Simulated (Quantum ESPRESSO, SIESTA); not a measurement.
A SIESTA input for a self-consistent single point of FeAl (P1, 2 atoms in the cell) (DFT, GGA PBE, numerical atomic orbitals TZP, PseudoDojo PBE standard norm-conserving potentials (rewritten from UPF to PSML)):

```
# files in the folder: Al.psml Fe.psml (PseudoDojo PBE standard)
SystemName  FeAl
SystemLabel FeAl

NumberOfAtoms                2
NumberOfSpecies              2
%block ChemicalSpeciesLabel
  1 13 Al
  2 26 Fe
%endblock ChemicalSpeciesLabel
LatticeConstant              2.910000 Ang
%block LatticeVectors
     1.000000000    0.000000000    0.000000000
     0.000000000    1.000000000    0.000000000
     0.000000000    0.000000000    1.000000000
%endblock LatticeVectors
AtomicCoordinatesFormat      Ang
%block AtomicCoordinatesAndAtomicSpecies
     1.423842630    1.490560200    1.476222630  1
     0.031157370   -0.035560200   -0.021222630  2
%endblock AtomicCoordinatesAndAtomicSpecies

XC.functional                GGA
XC.authors                   PBE
PAO.BasisSize                TZP
PAO.EnergyShift              0.005 Ry
MeshCutoff                   350 Ry
%block kgrid.MonkhorstPack
   11   0   0  0.0
    0  11   0  0.0
    0   0  11  0.0
%endblock kgrid.MonkhorstPack
OccupationFunction           FD
ElectronicTemperature        0.1 eV

MaxSCFIterations             150
SCF.Mixer.Method             Broyden
SCF.Mixer.Weight             0.1
SCF.Mixer.History            8
SCF.DM.Tolerance             1.0E-05
Diag.ParallelOverK           true
WriteForces                  true
Charge.Mulliken              end
```

### Question
Give the Quantum ESPRESSO input for the same structure, mesh, smearing and functional.

### Answer
This is the input that was run; spellings and numerical settings could be chosen otherwise.

```fortran
&CONTROL
  calculation = 'scf'
  prefix = 'run'
  outdir = './work'
  pseudo_dir = './'
  tprnfor = .true.
  tstress = .true.
/
&SYSTEM
  ibrav = 0
  nat = 2
  ntyp = 2
  ecutwfc = 55
  ecutrho = 330
  occupations = 'smearing'
  smearing = 'fermi-dirac'
  degauss = 0.0073499
/
&ELECTRONS
  conv_thr = 1.0d-10
  mixing_beta = 0.4
/
ATOMIC_SPECIES
Al    26.9815  Al.pbe-n-rrkjus_psl.1.0.0.UPF
Fe    55.8450  Fe.pbe-n-rrkjus_psl.1.0.0.UPF
ATOMIC_POSITIONS {crystal}
Al    0.489293000    0.512220000    0.507293000
Fe    0.010707000   -0.012220000   -0.007293000
K_POINTS {automatic}
11 11 11  0 0 0
CELL_PARAMETERS {angstrom}
   2.910000000     0.000000000     0.000000000
   0.000000000     2.910000000     0.000000000
   0.000000000     0.000000000     2.910000000
```

Basis settings and potentials, where a program has them, do not carry over. This input uses DFT, PBE, plane waves, PSlibrary ultrasoft (PBE) pseudopotentials.

The starting cell has typed, rounded lattice constants, without a prior relaxation at this level. For this run, on top of that: atoms moved at random.
